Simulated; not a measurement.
Consider the following.

```xyz
2
Lattice="0.0903 2.3408 2.3408 2.3408 0.0903 2.3408 2.3408 2.3408 0.0903" Properties=species:S:1:pos:R:3 pbc="T T T"
B      0.0053     0.0053     0.0053
P      1.1876     1.1876     1.1876
```

Computed with PBE with spin-orbit coupling, rigid bands (plane waves, PAW). Condition of this run: uniaxial stress along [111] of -20 GPa (compression positive) (the target of the relaxation). Cell: cell and atoms relaxed with PBEsol, then loaded as said.

Question: Predict the electron conductivity mass (n e² τ/σ) at 300 K, with σ averaged over directions. Is it lighter along [111] or across it?

Answer: 0.36 mₑ; electrons are lighter along [111] than across it.

Question: Predict the hole conductivity mass (n e² τ/σ) at 300 K, with σ averaged over directions. Is it lighter along [111] or across it?

Answer: 0.39 mₑ; holes are heavier along [111] than across it.

Question: And the band gap?

Answer: 0.99 eV at this level; semilocal functionals usually fall short of the measured gap.

Rigid bands, one relaxation time for all states, no polarons. Geometry: cell and atoms relaxed with PBEsol.
